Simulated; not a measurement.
Consider Lu in the hcp (Mg type) structure (space group P6_3/mmc, No. 194; a = 3.506 Å, c = 5.482 Å; relaxed with 0.1 eV smearing). Axes: x lies along a and z along c of the hexagonal cell.

Calculations: PBE, no SOC.

One thing is altered: uniaxial strain ε_zz = +1.05 %, all other strain components held at zero; the atoms relax in the strained cell.

### Question
Predict the stress tensor and what it implies for the stiffness.

### Answer
Stress of the strained cell less that of the base (GPa, compression positive):
```
   -0.2     0.0     0.0
    0.0    -0.2     0.0
    0.0     0.0    -0.9
```

Then −Δσ_ii/ε with ε = 0.0105 gives relaxed-ion elastic constants: C33 ≈ 88 GPa.

Stability against distortions was not tested.
